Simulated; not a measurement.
# Response to strain in Cs2NaScCl6

Consider Cs2NaScCl6 (space group Fm-3m, No. 225; a = 10.513 Å; a cell from a computed database, its experimental status unchecked). Axes: x, y, z lie along the cube axes.

Strains are applied to the cell and any free atomic positions relax.

Computed with r2SCAN/PAW, no SOC, earlier PAW set.

Task: Only one of these has a direct gap. Which?
A) tensor shear ε_xz = −1.17 %
B) isotropic strain +0.67 %
C) uniaxial strain ε_yy = +0.68 %

Result: A, tensor shear ε_xz = −1.17 %. Computed: isotropic strain +0.67 %: indirect, Γ → X; uniaxial strain ε_yy = +0.68 %: indirect, Γ → X; tensor shear ε_xz = −1.17 %: direct at Γ

Stability against distortions was not tested. The final runs are not spin-polarised. k-point labels follow each cell's own Brillouin zone.
